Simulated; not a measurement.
A periodic model of molten Si34N36: The frame is taken from the liquid, at a set temperature of 3300 K (mean kinetic temperature of the stretch 3235 K), run with the CHGNet potential and a short-range wall. N atoms were pushed apart under 1.9 Å during the dynamics, to hinder bonds among them. The volume is set by the preparation, not predicted. It is a model cell: composition and starting density were chosen by hand, and all elements were melted together. Formal charges leave 28 electrons over. Levels lie close to the Fermi energy in this frame, and no moments were tried. The stretch lasted under a few ps.

```yaml
crystal:
  lattice:
    - [9.33870, 0.00000, 0.00000]
    - [0.00000, 9.33870, 0.00000]
    - [0.00000, 0.00000, 9.33870]
  atoms:
    - { symbol: Si, position: [0.14163, 0.73033, 0.58879] }
    - { symbol: Si, position: [0.62643, 0.81404, 0.85761] }
    - { symbol: Si, position: [0.95058, 0.22466, 0.04540] }
    - { symbol: Si, position: [0.66841, 0.78985, 0.39043] }
    - { symbol: Si, position: [0.46955, 0.31437, 0.13541] }
    - { symbol: Si, position: [0.85333, 0.92503, 0.16358] }
    - { symbol: Si, position: [0.23187, 0.11861, 0.13460] }
    - { symbol: Si, position: [0.20935, 0.98301, 0.52721] }
    - { symbol: Si, position: [0.44749, 0.13791, 0.66588] }
    - { symbol: Si, position: [0.32244, 0.28110, 0.45748] }
    - { symbol: Si, position: [0.75513, 0.19892, 0.39514] }
    - { symbol: Si, position: [0.16083, 0.87138, 0.23395] }
    - { symbol: Si, position: [0.10466, 0.41019, 0.30155] }
    - { symbol: Si, position: [0.14670, 0.39553, 0.95843] }
    - { symbol: Si, position: [0.22442, 0.65731, 0.04144] }
    - { symbol: Si, position: [0.42750, 0.80327, 0.62234] }
    - { symbol: Si, position: [0.82731, 0.50112, 0.74386] }
    - { symbol: Si, position: [0.91755, 0.40767, 0.50560] }
    - { symbol: Si, position: [0.84562, 0.20319, 0.73480] }
    - { symbol: Si, position: [0.40647, 0.98391, 0.99389] }
    - { symbol: Si, position: [0.64439, 0.06413, 0.10049] }
    - { symbol: Si, position: [0.10337, 0.50096, 0.75701] }
    - { symbol: Si, position: [0.60974, 0.44733, 0.53582] }
    - { symbol: Si, position: [0.62753, 0.27005, 0.88925] }
    - { symbol: Si, position: [0.85020, 0.62359, 0.99307] }
    - { symbol: Si, position: [0.42182, 0.45972, 0.76878] }
    - { symbol: Si, position: [0.96953, 0.93483, 0.86045] }
    - { symbol: Si, position: [0.31377, 0.64323, 0.42402] }
    - { symbol: Si, position: [0.77592, 0.50367, 0.31629] }
    - { symbol: Si, position: [0.46711, 0.63214, 0.01478] }
    - { symbol: Si, position: [0.98578, 0.15956, 0.32009] }
    - { symbol: Si, position: [0.68013, 0.67601, 0.64550] }
    - { symbol: Si, position: [0.78348, 0.95802, 0.58244] }
    - { symbol: Si, position: [0.51237, 0.07854, 0.34518] }
    - { symbol: N, position: [0.11459, 0.19283, 0.01595] }
    - { symbol: N, position: [0.68484, 0.37557, 0.38034] }
    - { symbol: N, position: [0.77187, 0.79395, 0.54953] }
    - { symbol: N, position: [0.98481, 0.65702, 0.85921] }
    - { symbol: N, position: [0.78048, 0.96260, 0.77935] }
    - { symbol: N, position: [0.00901, 0.97838, 0.24402] }
    - { symbol: N, position: [0.51588, 0.67245, 0.74963] }
    - { symbol: N, position: [0.26276, 0.92897, 0.08346] }
    - { symbol: N, position: [0.51353, 0.65225, 0.47722] }
    - { symbol: N, position: [0.99011, 0.38270, 0.68296] }
    - { symbol: N, position: [0.82369, 0.32954, 0.89764] }
    - { symbol: N, position: [0.26070, 0.67500, 0.22901] }
    - { symbol: N, position: [0.92088, 0.20387, 0.47506] }
    - { symbol: N, position: [0.67192, 0.65981, 0.96782] }
    - { symbol: N, position: [0.20913, 0.44815, 0.12320] }
    - { symbol: N, position: [0.36299, 0.18537, 0.03804] }
    - { symbol: N, position: [0.39110, 0.19119, 0.29075] }
    - { symbol: N, position: [0.56409, 0.88647, 0.04047] }
    - { symbol: N, position: [0.23372, 0.85094, 0.67932] }
    - { symbol: N, position: [0.62697, 0.23186, 0.09217] }
    - { symbol: N, position: [0.51301, 0.40802, 0.90199] }
    - { symbol: N, position: [0.18028, 0.20197, 0.32975] }
    - { symbol: N, position: [0.65982, 0.07868, 0.48175] }
    - { symbol: N, position: [0.31346, 0.87590, 0.37569] }
    - { symbol: N, position: [0.34413, 0.71113, 0.93996] }
    - { symbol: N, position: [0.74310, 0.40251, 0.61841] }
    - { symbol: N, position: [0.82163, 0.07266, 0.07180] }
    - { symbol: N, position: [0.25854, 0.44941, 0.81211] }
    - { symbol: N, position: [0.95091, 0.31181, 0.23277] }
    - { symbol: N, position: [0.27106, 0.15628, 0.59204] }
    - { symbol: N, position: [0.43445, 0.96842, 0.79474] }
    - { symbol: N, position: [0.31598, 0.43855, 0.40050] }
    - { symbol: N, position: [0.47119, 0.37911, 0.60872] }
    - { symbol: N, position: [0.88557, 0.83776, 0.01958] }
    - { symbol: N, position: [0.63026, 0.17711, 0.75036] }
    - { symbol: N, position: [0.95307, 0.51582, 0.36008] }
```

Method: PBE, scalar-relativistic without spin-orbit coupling (plane waves to 420 eV, PAW). Sampling: the zone centre alone; Fermi-Dirac width 0.1 eV; no spin polarisation. One k-point is coarse where levels lie close to the Fermi energy, as here: forces can move by some tenths of an eV/Å on a denser mesh.

**Question.** What static pressure (without the ions' kinetic part) does the frame have on this sampling and cutoff?

**Answer.** 11.22 GPa

**Question.** Predict the force on each atom.

**Answer.** 
```csv
atom,Fx,Fy,Fz
Si1,-1.97,-3.63,-0.75
Si2,-0.04,2.00,2.07
Si3,-7.52,1.48,1.17
Si4,-1.19,-1.60,-2.83
Si5,-2.12,-0.33,-0.70
Si6,0.30,-0.99,2.90
Si7,-1.03,0.91,1.50
Si8,0.44,-1.13,0.07
Si9,2.53,-2.34,2.83
Si10,-0.95,-4.38,-0.67
Si11,-1.10,1.03,-1.84
Si12,4.88,-2.12,0.85
Si13,3.90,-0.34,-3.64
Si14,0.67,-3.38,2.99
Si15,-5.47,-2.66,6.33
Si16,-0.99,1.17,2.02
Si17,1.47,0.13,3.03
Si18,0.44,-2.90,3.77
Si19,-0.94,0.31,0.31
Si20,0.87,0.59,-3.52
Si21,-0.70,-4.49,2.53
Si22,-3.78,4.64,-1.36
Si23,-4.47,3.74,-5.64
Si24,1.77,4.05,6.53
Si25,0.44,3.31,1.57
Si26,3.07,1.37,-3.27
Si27,-2.40,-1.34,0.46
Si28,0.62,-1.53,-3.17
Si29,0.61,5.90,-6.04
Si30,9.44,-4.32,3.34
Si31,5.14,-3.11,-1.06
Si32,-0.61,-1.89,1.37
Si33,0.70,6.13,3.27
Si34,2.85,-5.09,-0.40
N35,0.37,0.60,-2.41
N36,-2.64,-4.03,-0.24
N37,-0.62,-2.95,-3.20
N38,0.96,-3.15,-0.85
N39,0.73,-1.98,-1.03
N40,1.01,0.34,1.57
N41,-0.41,1.08,-1.64
N42,-3.07,2.29,2.16
N43,0.85,0.91,-0.62
N44,-0.60,1.18,-2.52
N45,-0.20,-1.73,-0.16
N46,-2.00,2.30,0.65
N47,-1.18,2.50,3.58
N48,-1.40,-0.59,-0.23
N49,-1.19,0.83,-1.34
N50,3.18,-1.36,-1.68
N51,3.86,2.72,1.67
N52,0.31,3.02,-0.97
N53,2.13,2.03,-0.80
N54,-0.51,5.06,-2.67
N55,1.57,0.06,2.24
N56,-4.99,0.34,-0.68
N57,-1.76,-1.74,2.19
N58,-2.21,2.95,1.66
N59,-1.10,2.71,-4.29
N60,8.18,-3.94,3.30
N61,2.29,3.58,-2.06
N62,-1.26,-1.13,1.38
N63,-1.81,-1.59,-5.43
N64,1.85,-0.02,0.36
N65,1.01,1.33,0.14
N66,-4.47,7.23,-1.56
N67,-4.06,-2.56,1.33
N68,1.34,-4.87,-2.30
N69,-1.24,-1.88,-2.98
N70,2.18,1.27,3.44
```
(forces in eV/Å)
